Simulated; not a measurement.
# Response to strain in BaZrO3

Base system: BaZrO$_{3}$ in the cubic perovskite structure (space group Pm-3m, No. 221; a = 4.227 Å). Axes: x, y, z lie along the cube axes.

Strains are applied to the cell and any free atomic positions relax; under biaxial strain the out-of-plane vector relaxes too; under stress the whole cell relaxes.

Levels (PAW): PBE (420 eV, scalar-relativistic without spin-orbit coupling); r2SCAN (500 eV, scalar-relativistic without spin-orbit coupling).

The base cell above is that of PBE; each level relaxes its own structures.

```tsv
case	smallest direct gap, PBE	smallest direct gap, r2SCAN
biaxial strain +0.44 %, plane normal [001], relaxed out of plane	3.37 eV	?
biaxial strain +3.17 %, plane normal [110], relaxed out of plane	3.01 eV	3.55 eV
isotropic strain −4.30 %	3.49 eV	4.06 eV
isotropic strain −0.80 %	3.43 eV	3.99 eV
isotropic strain +3.52 %	3.22 eV	3.76 eV
uniaxial strain ε_zz = −2.08 %	3.34 eV	?
uniaxial stress, 2 GPa compression along x	3.37 eV	?
tensor shear ε_xz = +0.82 %	3.32 eV	?
```

Some entries are withheld; estimate them.


- biaxial strain +0.44 %, plane normal [001], relaxed out of plane, smallest direct gap, r2SCAN: 3.92 eV
- uniaxial strain ε_zz = −2.08 %, smallest direct gap, r2SCAN: 3.89 eV
- uniaxial stress, 2 GPa compression along x, smallest direct gap, r2SCAN: 3.93 eV
- tensor shear ε_xz = +0.82 %, smallest direct gap, r2SCAN: 3.87 eV

PBE lies below r2SCAN in every row, by a little over 0.5 eV. Near ties aside, they put the cases in the same order.

All cells hold five atoms and keep the symmetry that the strain leaves, so octahedral tilts and polar shifts, which large strains can favour, are excluded. Stability against them was not tested.
